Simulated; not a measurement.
Results of revPBE (PAW) for A15 Cr3Si.

Settings: plane-wave cutoff 520 eV, 12×12×12 k mesh, Fermi–Dirac smearing 0.05 eV, no spin polarisation, scalar-relativistic PAW data made under PBE.

Pressure at four volumes; x = ln(V/11.646 Å³). One pressure is withheld.

```
V (Å³/atom)        x  P (GPa)
-----------  -------  -------
10.948       -0.0618        ?
11.181       -0.0407    10.55
11.646        0.0000     0.01
12.345        0.0583   -12.15
```

Pass a parabola P(x) through the three rows shown, estimate the bulk modulus and its pressure derivative near zero pressure, and predict the withheld pressure.

Slopes between the rows: (0.01 − (10.55))/(0.0000 − (-0.0407)) = -258.97 and (-12.15 − (0.01))/(0.0583 − (0.0000)) = -208.58 GPa. Their difference over the span 0.0990 is c = 50.39/0.0990 = 509.0 GPa, so P(x) = 10.55 + (-258.97)(x − (-0.0407)) + 509.0 (x − (-0.0407))(x − (0.0000)). At the middle row B = −dP/dx = −[-258.97 + 509.0 × 0.0407] = 238.3 GPa, and B′ = dB/dP = 2c/B = 4.3. At x = -0.0618 the parabola gives 16.68 GPa; the run gives 16.71 GPa. The Birch–Murnaghan fit to the energies at all volumes has B0 = 236 GPa and B′ = 4.3.
